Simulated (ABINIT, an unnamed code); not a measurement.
An unnamed-code input for a self-consistent single point of K2S (Fm-3m, 3 atoms in the cell) (DFT, PBE, plane waves, PAW files):

Unnamed-code input:
```yaml
# K2S
crystal:
  lattice:
    - [0.000000, 3.798501, 3.798501]
    - [3.798501, 0.000000, 3.798501]
    - [3.798501, 3.798501, 0.000000]
  atoms:
    - { symbol: K, position: [0.750000, 0.750000, 0.750000] }
    - { symbol: K, position: [0.250000, 0.250000, 0.250000] }
    - { symbol: S, position: [0.000000, 0.000000, 0.000000] }
kpoints:
  mp_grid: { grid: [5, 5, 5] }
hamiltonian:
  xc: pbe
  pseudopotentials: { paw: { folder: ./paw }, kind: paw }
scf:
  occupations: { method: fermi_dirac, width: 0.01 eV }
output:
  forces: true
  eigenvalues: true
  stress: true
```

Q: Write the same calculation as an input for ABINIT.

A: One input that does it (others would too):

```
# K2S, JTH v2.0 PBE PAW
pp_dirpath "./"
pseudos "K.GGA_PBE-JTH.xml, S.GGA_PBE-JTH.xml"
acell 3*1.0
rprim
        -0.0000000000    7.1781265741    7.1781265741
         7.1781265741   -0.0000000000    7.1781265741
         7.1781265741    7.1781265741    0.0000000000
natom 3
ntypat 2
znucl 19 16
typat 1 1 2
xcart
        10.7671898612   10.7671898612   10.7671898612
         3.5890632871    3.5890632871    3.5890632871
         0.0000000000    0.0000000000    0.0000000000
ecut 21 Ha
pawecutdg 42 Ha
pawxcdev 0
occopt 3
tsmear 0.00036749
nband 17
kptopt 1
ngkpt 5 5 5
nshiftk 1
shiftk 0 0 0
nstep 100
tolvrs 1.0e-10
prtwf 0
prtden 0
enunit 2
```

Basis settings and potentials, where a program has them, do not carry over. This input uses DFT, PBE, plane waves, PAW (JTH v2.0 PBE PAW). Both were run: pressure -0.87 GPa in the unnamed code and -0.84 in ABINIT; gap on the mesh 2.193 eV in the unnamed code and 2.192 in ABINIT. The unnamed code's pressure is the one without its finite-basis correction.

On ABINIT: the starting cell comes from a database of computed structures (which also holds hypothetical and non-ambient phases and stackings), without a prior relaxation at this level. Its lattice was rescaled by a random factor within 2.5 % of one.

On the unnamed code: the starting cell comes from a database of computed structures (which also holds hypothetical and non-ambient phases and stackings), without a prior relaxation at this level. Its lattice was rescaled by a random factor within 2.5 % of one.
